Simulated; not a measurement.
## Formation energy of LaCuSeO (P4/nmm) from the elements: levels of theory

Subject: the formation energy of LaCuSeO (P4/nmm) from the elements. Reaction: La (P6₃/mmc) + Se (P3₁21) + Cu (fcc) + 1/2 O2 (gas) → LaCuSeO (P4/nmm). A negative value means that the right-hand side lies lower. The value is per atom of the solid.

LaCuSeO (P4/nmm), 8 atoms in the cell; spin state with PBE: run without spin. Conventional cell: a = b = 4.033 Å, c = 8.648 Å, α = β = γ = 90.00°.

Method: PAW, neutral cells at 0 K with nuclei at rest, on structures from PBE+D3(BJ). The program runs with its default PAW set. Other levels take these structures, unless marked own geometry. The lattices are those relaxed with PBE+D3(BJ), so at other levels the solids can be strained, which adds to the spread. The runs are scalar-relativistic, without spin-orbit coupling. No Hubbard U is applied.

| Functional | value (eV/atom) |
|---|---|
| LDA | -2.15 |
| PBEsol | -2.04 |
| r2SCAN+D4 (own geometry) | [?] |

Q: Fill in the missing entries.

A: 
- r2SCAN+D4 (own geometry), value (eV/atom): -2.25

The levels shown span 0.21 eV/atom, from r2SCAN+D4 (own geometry) (-2.25) to PBEsol (-2.04).
